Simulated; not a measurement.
A computed series for BN: response to strain

The reference is BN in the zinc blende structure (space group F-43m, No. 216; a = 3.581 Å).

Strains are applied to the cell and any free atomic positions relax.

All numbers come from LDA, no spin-orbit coupling.

Notes on the quantities. energy relative to the base: free energy F; hole mass: the three bands that meet at Γ, along [100], with one value where the three nearly agree.

| variant | band gap | energy relative to the base | width of the top valence band | electron mass | hole mass |
|---|---|---|---|---|---|
| base | 4.39 eV | 0 meV/atom | 6.77 eV | 0.90 mₑ along k, 0.30 mₑ across (at X) | 0.52 mₑ (at Γ) |
| isotropic strain −3.00 % | 4.50 eV | +63 meV/atom | 7.45 eV | 0.87 mₑ along k, 0.29 mₑ across (at X) | 0.49, 0.49, 0.57 mₑ (at Γ) |
| isotropic strain −2.50 % | 4.48 eV | +43 meV/atom | 7.33 eV | not resolved (at X) | 0.49, 0.49, 0.57 mₑ (at Γ) |
| isotropic strain −2.00 % | 4.46 eV | +27 meV/atom | 7.22 eV | 0.88 mₑ along k, 0.29 mₑ across (at X) | 0.50, 0.50, 0.56 mₑ (at Γ) |
| isotropic strain −1.50 % | 4.44 eV | +15 meV/atom | 7.10 eV | 0.88 mₑ along k, 0.29 mₑ across (at X) | 0.50, 0.50, 0.55 mₑ (at Γ) |
| isotropic strain −1.00 % | 4.43 eV | +6.7 meV/atom | 6.98 eV | 0.89 mₑ along k, 0.30 mₑ across (at X) | 0.51, 0.51, 0.55 mₑ (at Γ) |
| isotropic strain −0.50 % | 4.41 eV | +1.7 meV/atom | 6.88 eV | 0.89 mₑ along k, 0.30 mₑ across (at X) | 0.51, 0.51, 0.54 mₑ (at Γ) |
| isotropic strain +0.50 % | 4.38 eV | +1.6 meV/atom | 6.66 eV | 0.90 mₑ along k, 0.30 mₑ across (at X) | 0.52 mₑ (at Γ) |
| isotropic strain +1.50 % | 4.34 eV | +14 meV/atom | 6.45 eV | 0.91 mₑ along k, 0.30 mₑ across (at X) | 0.52 mₑ (at Γ) |
| isotropic strain +2.50 % | 4.30 eV | +38 meV/atom | 6.25 eV | 0.93 mₑ along k, 0.30 mₑ across (at X) | 0.50, 0.54, 0.54 mₑ (at Γ) |

Masses are band curvatures over ±0.01 Å⁻¹ around the edge. Along k means along the line from Γ to the band edge. Whether these cells are dynamically stable was not tested.
